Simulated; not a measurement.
Effective masses and thermopower of CdTe under load (space group R3m)

Here is the system:

```
CdTe
1.0
    0.02698     3.24954     3.24954
    3.24954     0.02698     3.24954
    3.24954     3.24954     0.02698
Cd Te
1 1
Cartesian
  0.00553   0.00553   0.00553
  1.62599   1.62599   1.62599
```

All values below come from PBE with spin-orbit coupling, rigid bands (plane waves, PAW). Condition of this run: biaxial stress in (111) of 0.5 GPa (compression positive) (the target of the relaxation). Geometry: cell and atoms relaxed with PBEsol, then loaded as said.

- band gap: 0.49 eV
- electron conductivity mass (300 K, dilute): 0.066 mₑ
- hole conductivity mass (300 K, dilute): 0.48 mₑ
- effective density of states N_c (300 K): 3.7e17 cm⁻³
- effective density of states N_v (300 K): 9.0e18 cm⁻³
- density-of-states mass, electrons: 0.060 mₑ
- density-of-states mass, holes: 0.50 mₑ
- Seebeck coefficient, n-type 1e19 cm⁻³, 300 K: -49 μV/K
- Seebeck coefficient, p-type 1e19 cm⁻³, 300 K: 252 μV/K
- best p-type power factor at 300 K for τ = 10 fs (best axis; densities from 1e16 to 1e21 cm⁻³ tried, whether or not they can be reached): 5.2 μW/(cm·K²) at 1e20 cm⁻³

Rigid bands; masses and Seebeck coefficients take one relaxation time τ for all states and one kind of carrier; polarons and phonon drag are left out. Geometry: cell and atoms relaxed with PBEsol.
